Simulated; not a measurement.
AlAs (F-43m), PBEsol with spin-orbit coupling, rigid bands: Condition of this run: spin-orbit coupling switched on. band gap 1.25 eV, N_c = 1.73e19 cm⁻³ and N_v = 2.45e19 cm⁻³ at 300 K, conductivity masses of 0.327 mₑ (electrons) and 0.591 mₑ (holes). Take k_BT = 0.02585 eV.

**Question.** What thermal injection velocity √(2k_BT/πm) limits a ballistic channel?

**Answer.** 9.41e6 cm/s for electrons and 7.00e6 cm/s for holes, a ratio of √(m_h/m_e) = 1.34, for dilute carriers.

**Question.** A film of it is 3 nm thick. Estimate the confinement energies in an infinite well.

**Answer.** ħ²π²/(2m t²) = 0.376 eV·nm²/(m/mₑ × t²) gives 128 meV for electrons and 70.7 meV for holes, so the gap would widen to about 1.45 eV. Finite barriers and nonparabolic bands lower this, and with several valleys or bands the heaviest mass along the normal sets the lowest level, not this average.

**Question.** What built-in voltage has an abrupt junction with N_A = 1e17 and N_D = 1e18 cm⁻³, all dopants ionised?

**Answer.** V_bi = E_g/e − (k_BT/e) ln(N_c N_v/(N_A N_D)) = 1.25 − 0.02585 × 8.35 = 1.03 V. It follows the computed gap one for one.

Rigid, parabolic bands with the computed gap; masses take one relaxation time for all states.
